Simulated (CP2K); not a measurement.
A self-consistent single point of NiSi₂ (I4mm, 3 atoms in the cell) with CP2K.

Level of theory: PBE, GPW, DZVP-MOLOPT-SR-GTH basis, GTH-PBE potentials (GTH_POTENTIALS) run with CP2K 2026.2.

```yaml
crystal:
  lattice:
    - [3.81397, 0.00000, 0.00000]
    - [1.90699, 3.30300, 0.00000]
    - [1.90699, 1.10100, 3.11409]
  atoms:
    - { symbol: Si, position: [0.25000, 0.25000, 0.25000] }
    - { symbol: Si, position: [0.75000, 0.75000, 0.75000] }
    - { symbol: Ni, position: [0.00927, 0.00927, 0.99073] }
```

Reference input (self-consistent single point, DFT PBE, GPW, DZVP-MOLOPT-SR-GTH basis, GTH-PBE potentials (GTH_POTENTIALS)): CUTOFF = 600 Ry; REL_CUTOFF = 50 Ry; SMEAR/METHOD = FERMI_DIRAC; ELECTRONIC_TEMPERATURE = 1160.45 K; KPOINTS/SCHEME = MONKHORST-PACK 5 5 5; XC_FUNCTIONAL = PBE; Si/BASIS_SET = DZVP-MOLOPT-SR-GTH-q4; Si/POTENTIAL = GTH-PBE-q4; Ni/BASIS_SET = DZVP-MOLOPT-SR-GTH-q18; Ni/POTENTIAL = GTH-PBE-q18; METHOD = GPW; EPS_DEFAULT = 1e-10. This run's input differs from it in these lines:

```diff
@@ -35,3 +35,3 @@
         METHOD FERMI_DIRAC
-        ELECTRONIC_TEMPERATURE [K] 1160.45
+        ELECTRONIC_TEMPERATURE [K] 116.05
       &END SMEAR
@@ -39,3 +39,4 @@
     &KPOINTS
-      SCHEME MONKHORST-PACK 5 5 5
+      SCHEME MONKHORST-PACK 8 8 8
+      GAMMA_CENTERED T
     &END KPOINTS
```

The program printed (abridged):

```
 SCF WAVEFUNCTION OPTIMIZATION

  Step     Update method      Time    Convergence         Total energy    Change
     1 NoMix/Diag. 0.20E+00      -     1.35984629      -177.9676449126 -1.78E+02
     2 Broy./Diag. 0.20E+00      -     0.19880347      -173.4733604867  4.49E+00
     3 Broy./Diag. 0.20E+00      -     0.05604391      -179.3437795640 -5.87E+00
     4 Broy./Diag. 0.20E+00      -     0.06523723      -177.2405800635  2.10E+00
     5 Broy./Diag. 0.20E+00      -     0.02322260      -177.7502319698 -5.10E-01
     6 Broy./Diag. 0.20E+00      -     0.00752749      -177.1455299464  6.05E-01
   [... 6 lines left out ...]
    13 Broy./Diag. 0.20E+00      -     0.00000424      -177.2151007371 -1.42E-03
    14 Broy./Diag. 0.20E+00      -     0.00000186      -177.2149853676  1.15E-04
    15 Broy./Diag. 0.20E+00      -     0.00000048      -177.2150303397 -4.50E-05
    16 Broy./Diag. 0.20E+00      -     0.00000003      -177.2150159830  1.44E-05
  *** SCF run converged in    16 steps ***

  Overlap energy of the core charge distribution:               0.00000000000071
  Self energy of the core charge distribution:               -281.65516352695784
  Core Hamiltonian energy:                                     77.38594864362921
  Hartree energy:                                              46.52153356707187
  Exchange-correlation energy:                                -19.46730051540066
  Electronic entropic energy:                                  -0.00003415133312
  Fermi energy:                                                 0.39823155956266

  Total energy:                                              -177.21501598297695
  Total energy (extrapolated to T->0):                       -177.21499890731039

   [... lines left out ...]

 STRESS| Analytical stress tensor [bar]
 STRESS|                        x                   y                   z
 STRESS|      x        4.19794862036E+04  -4.57601806060E+02   6.08813364060E+02
 STRESS|      y       -4.57601806060E+02   4.25077039529E+04   3.51625953461E+02
 STRESS|      z        6.08813364060E+02   3.51625953461E+02   4.22581049060E+04
 STRESS| 1/3 Trace                                             4.22484316875E+04
```

The run converged in 16 iterations. Against the reference run the free energy drops by 7.1 meV/atom, the pressure goes from 5.22 to 4.22 GPa and the largest force moves little (0.539 to 0.535 eV/Å).

The starting cell has typed, rounded lattice constants, without a prior relaxation at this level. Its lattice was rescaled by up to half a per cent. One atom was moved a little off its site on purpose. Spin polarisation is off. Values carry the incompleteness of an atom-centred basis. With a pressure of about 4 GPa the cell is away from its equilibrium volume at this level.

Cost on one core of a shared machine: roughly 70 s.
